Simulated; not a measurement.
Starting structure for a constructed model of the (100) surface of fcc Pd, a layer of Os in place of the second plane (bottom of the slab: a bare face, its two planes held).

```
CELL_PARAMETERS angstrom
      2.78861     0.00000     0.00000
      0.00000     2.78861     0.00000
      0.00000     0.00000    26.00000
ATOMIC_POSITIONS crystal
  Pd 0.50000 0.50000 0.30925
  Pd 0.00000 0.00000 0.38509
  Pd 0.50000 0.50000 0.46093
  Pd 0.00000 0.00000 0.53677
  Os 0.50000 0.50000 0.61376
  Pd 0.00000 0.00000 0.69075
```

Method: PBE (plane waves to 420 eV, PAW).

Set-up: 6 atoms, 9.9 Å thick at the start (thin: gaps and levels are the slab's own); mesh 13x13x1; 0.1 eV smearing; dipole correction on; 2 atoms held, the rest relaxed; start symmetry kept, larger cells not searched; no spin, no spin-orbit, no U. Held atoms (counted from 1): 1, 2.

### Question
Which atoms move most when this structure relaxes, how far, and what energy is gained?

### Answer
the energy falls by 0.20 eV. It is one candidate, not shown to be the stable structure of the face. Moves over a fifth of the largest (Å, atoms counted from 1):

```
atom    Δx    Δy     Δz
----  ----  ----  -----
Pd6   0.00  0.00  -0.27
Os5   0.00  0.00  -0.09
```

Path of the relaxation:

```json
[
 {"step": "1", "E − E_final (eV)": "0.204", "largest force component (eV/Å)": "1.225"},
 {"step": "2", "E − E_final (eV)": "0.011", "largest force component (eV/Å)": "0.209"},
 {"step": "3", "E − E_final (eV)": "0.000", "largest force component (eV/Å)": "0.064"},
 {"step": "4", "E − E_final (eV)": "0.000", "largest force component (eV/Å)": "0.002"}
]
```
